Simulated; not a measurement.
## Computed paths: interstitial Cu in zinc-blende GaAs, charge state +1

Consider interstitial Cu in zinc-blende GaAs, charge state +1. These are PBE, PAW (plane waves to 420 eV) values and carry that method's errors.

64-site cell at the relaxed PBE lattice, one k-point at (0.250, 0.250, 0.250), smearing 0.05 eV, spin-restricted, no finite-size correction. No zero-point or tunnelling terms. PBE gaps are too small, and in this host the defect's levels may merge with the bands. The charge state is imposed; whether it is stable for some Fermi level was not computed. Sites that were not tried may lie lower.

Barriers: single points on a 2×2×2 k-point mesh shifted by half a step at the bands' geometries.

```tsv
Route	Start site over the lowest site run (eV)	Hop (Å)	Forward barrier (eV)	Backward barrier (eV)	Neighbours at the start	Neighbours at the saddle	Saddle order	Forward, on the band's own sampling (eV)
Cu moves alone to another site	0.00	3.32	0.19	0.19	As at 2.43, 2 As at 2.44; Ga at 2.54, 2 Ga at 2.56 Å	As at 2.75, 2 As at 2.81, 2 As at 2.95, As at 3.01; 2 Ga at 2.54, Ga at 2.57, Ga at 2.69 Å	not checked, on a symmetry element	0.22
```

Paths come from CI-NEB runs. The hop in the table ends at a differently relaxed position, with four As at 2.51 to 2.54 Å, 0.004 eV above the start on the band's own sampling. The backward barrier on the denser mesh takes both ends as equal in energy. Another relaxed site lies 0.19 eV above the lowest on that mesh, about level with the saddle point.  A band can be held on a symmetry element, so unchecked saddle points there may be too high. A further band (Cu moves alone to another site, 1.61 Å) gave 0.016 eV forward on its own sampling, 0.016 eV above the lowest site run, but it is nearly flat, so it is not taken as a result. 1 more band(s) gave no usable saddle point.

The whole set of runs took very roughly 7 core-hours.
